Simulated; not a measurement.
Band gap of SrO2 (I4/mmm, No. 139; cell taken from a computed entry) at several levels of theory

No measured value is used here.

LDA and r²SCAN+rVV10 are each at their own relaxed cell (13.01 and 13.71 Å³/atom), the three hybrids at the PBEsol cell (13.61 Å³/atom).

**Question.** Put these levels in order of the band gap that they give for SrO2 (I4/mmm, No. 139; cell taken from a computed entry), smallest first: HSE06, LDA, PBE0, dielectric-dependent PBEsol hybrid, r²SCAN+rVV10.

**Answer.** LDA (2.53 eV), r²SCAN+rVV10 (3.41 eV), HSE06 (4.64 eV), PBE0 (5.40 eV), dielectric-dependent PBEsol hybrid (5.73 eV)

Computed values are for a static lattice. Levels without +SOC have no spin–orbit coupling; where heavier elements are present it shifts gaps, mostly down, and can invert bands.  Values are at the PBEsol cell; LDA at the level's own equilibrium cell; r²SCAN+rVV10 at the level's own relaxed cell. Cutoffs and k meshes differ between the levels. The program's density-functional and Hartree–Fock values are scalar-relativistic unless marked +SOC, with PAW data made under PBE.
